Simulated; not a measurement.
rock salt SrO, (001) cell, strained to LaN (held in plane at the lattice of LaN): strain +2.21 and +2.21 % in plane, -1.24 % along the normal after relaxing.

```yaml
crystal:
  lattice:
    - [3.75491, 0.00000, 0.00000]
    - [0.00000, 3.75491, 0.00000]
    - [0.00000, 0.00000, 5.13062]
  atoms:
    - { symbol: Sr, position: [0.00000, 0.00000, 0.00000] }
    - { symbol: O, position: [0.50000, 0.50000, 0.00000] }
    - { symbol: Sr, position: [0.50000, 0.50000, 0.50000] }
    - { symbol: O, position: [0.00000, 0.00000, 0.50000] }
```

Values marked by level come from PBE (plane waves to 420 eV, PAW); HSE06 (plane waves to 420 eV, PAW). Geometries and values that name no level are of the first. Scalar-relativistic, without spin–orbit coupling; PBE gaps are too small against experiment. Its k-point mesh 8×8×6, Fermi–Dirac width 0.01 eV. HSE06 ran on meshes of its own (5×5×4); its edges and gaps are taken over the mesh and over extra points off it, mostly where PBE has its edges.

All levels ran on one geometry.

```csv
level,mesh,gap (eV),valence edge over the mean potential (eV),conduction edge (eV)
PBE,8×8×6,3.19,5.25,8.43
HSE06,5×5×4,…,…,…
```

Question: What belongs in the gaps?

Answer: 
- HSE06, gap (eV): 4.66
- HSE06, valence edge over the mean potential (eV): 4.17
- HSE06, conduction edge (eV): 8.83
